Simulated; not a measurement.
Step 1 of the relaxation of Mg on the Al site + N vacancy in wurtzite AlN, charge +1: positions (Å) and forces (eV/Å). The numbers are results of PBE, PAW (plane waves to 420 eV), not measurements. 2×2×2 shifted k-points, spin-polarised from a moment of 1 μB. The relaxation began from the geometry relaxed at the charge before, with small random moves.

```
95
Lattice="9.3908 0.0000 0.0000 0.0000 10.8435 0.0000 0.0000 0.0000 10.0363" Properties=species:S:1:pos:R:3:forces:R:3 pbc="T T T"
Mg    -0.0049     1.8038     4.6201    0.1451    0.1062    1.1235
Al    -0.0303     3.6416     2.4893    0.6333    0.2167    0.3392
Al     1.6081     0.8407     2.4940   -0.1097    0.9636   -0.2738
Al     1.6012     4.5554     4.9735   -0.9423   -0.6639    0.0338
N     -0.0031     1.8021     1.9468   -0.0617   -0.1719    0.0925
N     -0.0100     3.7241     4.3987    0.6975    0.9913   -0.4837
N      1.6691     0.8460     4.3573    0.4098   -0.5253    0.0319
N      1.5770     4.5242     1.8986   -0.0853    0.0726    0.0878
Al     0.0004     1.8109    10.0702   -0.0776    0.2499   -0.5552
Al     0.0328     4.0174     7.6435   -1.1971   -1.9914   -0.1539
Al     1.8961     0.6931     7.6075   -2.1170    0.8312    0.4407
Al     1.5969     4.5359    10.0456   -0.1974   -0.1428    0.1824
N      0.0028     3.6379     9.4491   -0.1062    0.1198    0.3478
N      1.5373     0.9141     9.4644    0.9990   -0.6175   -0.4137
N      1.5869     4.5053     6.9336    0.5369    1.2751   -0.7618
Al    -0.0058     7.2220     4.9849   -0.0816    0.1066    0.2026
Al    -0.0038     9.0286     2.5076   -0.1627   -0.0323   -0.0886
Al     1.5710     6.3363     2.5038   -0.1557   -0.2849   -0.1183
Al     1.5830     9.9385     4.9431   -0.3241   -0.2038    0.5179
N     -0.0034     7.2213     1.8943    0.0924    0.1049    0.0884
N     -0.0389     9.0312     4.4141    0.8910   -0.0663   -0.1078
N      1.5714     6.3473     4.4125    0.1723    0.2168   -0.0471
N      1.5668     9.9277     1.8977   -0.0132   -0.6495    0.0348
Al    -0.0019     7.2187    10.0255   -0.0170   -0.0165   -0.0893
Al    -0.0220     9.0375     7.5056    0.5375   -0.1505    0.1948
Al     1.5928     6.3729     7.5119   -0.0072   -0.1225   -0.1425
Al     1.5544     9.8900    10.0507    0.0177    0.5283   -0.2339
N      0.0012     7.2171     6.9171   -0.1031    0.0991   -0.0342
N     -0.0040     9.0308     9.4258   -0.0182   -0.2158   -0.1156
N      1.5631     6.3222     9.4089    0.1249    0.1904    0.1533
N      1.5787     9.8772     6.9037    0.2605   -0.0803   -0.1708
Al     3.1276     1.7726     4.9906   -0.1146    0.6513   -0.4174
Al     3.1357     3.6172     2.5008   -0.1683   -0.0751    0.0112
Al     4.6876     0.8964     2.5086    0.0134    0.1988   -0.0590
Al     4.6914     4.5156     4.9910    0.5205   -0.1060    0.0051
N      3.1395     1.8129     1.8944    0.0733   -0.1101    0.0578
N      3.1501     3.6362     4.4123   -0.2563   -0.5939    0.1018
N      4.6884     0.9127     4.4161   -0.1203   -0.3271   -0.1337
N      4.6954     4.5086     1.8965   -0.0050    0.2351   -0.0259
Al     3.1553     1.8314    10.0452   -0.4217   -0.1278    0.0232
Al     3.1093     3.6263     7.5014    0.5782   -0.4634    0.3755
Al     4.6897     0.9052     7.5037    0.1890    0.3921   -0.1739
Al     4.6875     4.5238    10.0323    0.0781   -0.1331   -0.1584
N      3.1396     1.8011     6.8867    0.3821    0.2747    0.3324
N      3.1246     3.6159     9.4242    0.1916    0.0295   -0.2003
N      4.6915     0.9059     9.4017    0.0325   -0.0733    0.1544
N      4.6946     4.5070     6.9121   -0.3913    0.1284   -0.1053
Al     3.1494     7.2189     4.9820   -0.1430    0.1293    0.1141
Al     3.1379     9.0300     2.5008    0.0227   -0.1126   -0.1089
Al     4.6973     6.3214     2.4891   -0.0542   -0.1597    0.0536
Al     4.6885     9.9381     4.9789    0.1921    0.1038    0.1098
N      3.1293     7.2219     1.8910    0.1153    0.1807    0.0878
N      3.1435     9.0191     4.4049   -0.0100   -0.1149   -0.1088
N      4.6924     6.3074     4.4060   -0.0185    0.0985   -0.2296
N      4.6914     9.9439     1.8916    0.0372   -0.0918    0.0739
Al     3.1374     7.2259    10.0297   -0.1370   -0.0054   -0.1533
Al     3.1672     8.9855     7.5087   -0.2640   -0.0371   -0.1349
Al     4.6896     6.2998     7.5159    0.0161    0.0367   -0.1446
Al     4.6899     9.9398    10.0245    0.0713    0.0553   -0.0632
N      3.1491     7.2142     6.9002    0.1130   -0.0379    0.0105
N      3.1317     9.0384     9.4096   -0.0103   -0.1069    0.1815
N      4.6916     6.3257     9.4154   -0.0204   -0.0374    0.1712
N      4.6885     9.9522     6.9173    0.1538   -0.0927   -0.1023
Al     6.2194     1.8148     4.9651    1.0807   -0.0744    0.1839
Al     6.2551     3.6222     2.5014    0.0938   -0.0496   -0.0424
Al     7.7564     0.8818     2.4760    0.6005   -0.1260    0.5332
Al     7.8473     4.5534     4.9939   -0.1630   -0.4578   -0.2857
N      6.2489     1.8123     1.8998   -0.4255    0.1256   -0.1040
N      6.2823     3.6201     4.3877   -0.3976    0.1967    0.4515
N      7.7352     0.8525     4.3932   -1.1413   -0.4148   -0.5210
N      7.8174     4.5253     1.8944   -0.3226    0.1670   -0.0148
Al     6.2366     1.8294    10.0529    0.1467    0.0052   -0.1559
Al     6.2374     3.6506     7.5000    0.5805   -0.3544    0.3686
Al     7.4716     0.7222     7.6385    2.0133    0.8170   -0.0624
Al     7.7828     4.5342    10.0540    0.3138   -0.1640   -0.2583
N      6.2482     1.8543     6.9161   -0.6892   -0.4716   -0.2082
N      6.2571     3.6167     9.4205   -0.1908    0.1129    0.0161
N      7.8316     0.9100     9.4690   -0.6469   -0.4287   -0.1530
N      7.8167     4.5100     6.8857   -0.0611    0.8937    0.6778
Al     6.2386     7.2205     4.9775    0.1115    0.0853    0.1955
Al     6.2507     9.0232     2.5025    0.0649    0.1203    0.0670
Al     7.8213     6.3331     2.4975    0.0365   -0.1070    0.1285
Al     7.8290     9.9405     4.9806   -0.6214    0.2906   -0.0925
N      6.2580     7.2260     1.8949   -0.0817   -0.0074   -0.0886
N      6.2393     9.0165     4.4139    0.0504    0.0804   -0.0304
N      7.8058     6.3503     4.4135    0.0762    0.0448   -0.1945
N      7.8202     9.9198     1.9006   -0.0806   -0.1320   -0.0942
Al     6.2479     7.2215    10.0243    0.1369    0.0783   -0.0621
Al     6.2234     8.9871     7.5033    0.3065    0.1644   -0.1892
Al     7.7952     6.3735     7.5131    0.0585   -0.4033   -0.3103
Al     7.8274     9.8903    10.0467    0.0259    0.4600    0.0624
N      6.2337     7.2144     6.9045   -0.0170    0.0427   -0.0183
N      6.2590     9.0389     9.4076   -0.1164   -0.1096    0.0700
N      7.8218     6.3196     9.4089   -0.1028    0.1716    0.1968
N      7.8468     9.9307     6.8972   -1.0246   -0.4015    0.3091
```

The cell's energy here lies 1.18 eV above the relaxed end, reached after 6 steps.
